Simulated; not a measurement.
ZnTe (within 0.1 Å of F-43m, No. 216, 6 atoms in the cell; start mp-571195) was calculated with HSE06 (PAW).

Run with plane-wave cutoff 460 eV, 6×6×2 k mesh (along the axes of the cell as run), Fermi–Dirac smearing 0.01 eV, scalar-relativistic PAW data made under PBE.

Cell (relaxed with PBEsol):

```
ZnTe
1.0
    4.28945     0.00000     0.00000
   -2.14473     3.71477     0.00000
    0.00000     0.00000    10.50661
Zn Te
3 3
Cartesian
  1.43008   2.47605   7.28457
  1.43009   0.00046   0.28016
  3.57401   1.23826   3.78237
  1.42937   2.47649   4.65787
 -0.71467   3.71440   8.16008
 -0.71470   1.23865   1.15567
```

Question: Predict the band gap.

Answer: 
- band gap: 2.36 eV (on the SCF k mesh)

Note: cell and atoms aren't relaxed at this level (pressure 2.0 GPa).

Spin–orbit coupling is not included; with these elements it can move the gap by several tenths of an eV or more.

The computed numbers hold no vibrational or temperature effects.

The result took about 5 core-minutes (a rough figure).

A start named mp-… is a Materials Project structure, which need not be a measured phase.
